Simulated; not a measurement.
Start from a 12-atom supercell of PbI2 in the CdI2 type structure (space group P-3m1, No. 164) at its relaxed geometry.

```
PbI2
1.0
    9.11802     0.00000     0.00000
   -4.55901     7.89644     0.00000
    4.55901     7.89644     6.97266
Pb I
4 8
Direct
  0.00000   0.00000   0.00000
  0.00000   0.50000   0.00000
  0.50000   0.00000   0.00000
  0.50000   0.50000   0.00000
  0.89572   0.06239   0.27094
  0.89572   0.56239   0.27094
  0.39572   0.06239   0.27094
  0.39572   0.56239   0.27094
  0.60428   0.43761   0.72906
  0.60428   0.93761   0.72906
  0.10428   0.43761   0.72906
  0.10428   0.93761   0.72906
```

The values are results of PBE-D3(BJ), no spin-orbit coupling, not measurements.

For the base:

| Property | Result |
|---|---|
| Mean distance from the defect site to its nearest host atoms | 6.12 bohr |
| Pressure | 0.0 GPa |

The change: a neutral Tl on a Pb site, atoms relaxed at fixed cell, starting from a slightly rattled geometry.

**Question.** Predict the new mean distance from the defect site to its nearest host atoms.

**Answer.** The mean distance from the defect site to its nearest host atoms goes up by 0.03 bohr to 6.15 bohr.

**Question.** Estimate the effect on the pressure.

**Answer.** The pressure goes from zero to -0.2 GPa.

**Question.** How does this affect the largest displacement of a host atom from its site in the perfect cell?

**Answer.** The largest displacement of a host atom from its site in the perfect cell comes out as 0.02 Å.

The magnetic state is the one reached from the starting moments; the real material's order can differ, and small cells can't hold many antiferromagnetic ones. The cell is small, so the values are those of an ordered compound at a high defect concentration; dilute-limit values will differ. The mesh was chosen for an insulator and is coarse for the gapless case. The defect cell is spin-polarised and ends with 0.5 μB, a fractional moment that hangs on the mesh and smearing.
